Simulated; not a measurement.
Consider TiS₂ in the CdI2 type structure (space group P-3m1, No. 164; a = 3.361 Å, c = 5.522 Å; layered, stacked along the Cartesian z axis).

The other end (x = 1) is SnS$_{2}$ in the CdI2 type structure (space group P-3m1, No. 164; layered, stacked along the Cartesian z axis): 22.57 Å³/atom, gap 1.27 eV.

Computed with PBE-D3(BJ), spin-orbit coupling left out.

Base values:

```
Item      Result
--------  ------
Band gap    zero
```

Perturbation: Sn replaces 50.0 % of the Ti, ordered in a cell of 12 atoms (starting symmetry P2_1/m) and fully relaxed.

Tabulated Pauling electronegativity and covalent radius: Ti 1.54, 1.60 Å; Sn 1.96, 1.39 Å.

Starting cell:

```
CELL_PARAMETERS angstrom
     -3.49700     0.00000     0.00000
      0.00000    -6.05698     5.74660
      0.00000     6.05698     5.74660
ATOMIC_POSITIONS crystal
  Ti 0.00000 0.00000 0.00000
  Ti 0.50000 0.75000 0.25000
  Sn 0.00000 0.50000 0.50000
  Sn 0.50000 0.25000 0.75000
  S  0.00000 0.96262 0.29595
  S  0.50000 0.71262 0.54595
  S  0.00000 0.46262 0.79595
  S  0.50000 0.21262 0.04595
  S  0.50000 0.28738 0.45405
  S  0.00000 0.03738 0.70405
  S  0.50000 0.78738 0.95405
  S  0.00000 0.53738 0.20405
```

Question: Estimate the effect on the gap character.

Answer: The gap character (in this cell's own zone, which can be folded) comes out as indirect, from Γ to a point at or near the zone boundary. On the Γ-centred 4 × 9 × 4 mesh (second axis along the short cell edge) the conduction edge is found at k = (-1/2, 0.444, -1/2). This mesh has no point at 1/2 along the second axis, so the true edge may lie there.

Question: What does the calculation give for the band gap after the change?

Answer: The band gap becomes 0.49 eV on this mesh (base: zero); it can be somewhat smaller if the true band edge lies between mesh points.

Question: What does the calculation give for the mixing energy after the change?

Answer: The mixing energy comes out as +0.04 eV/atom (to 0.01 eV only: unlike meshes or grids).

These are small ordered cells, not random alloys; other orderings at the same x differ. No phonon test of stability was made. The final runs are not spin-polarised. The zero or small gap of TiS2 can change with the level of theory. Labels are those of the standard path for the cell's own space group.
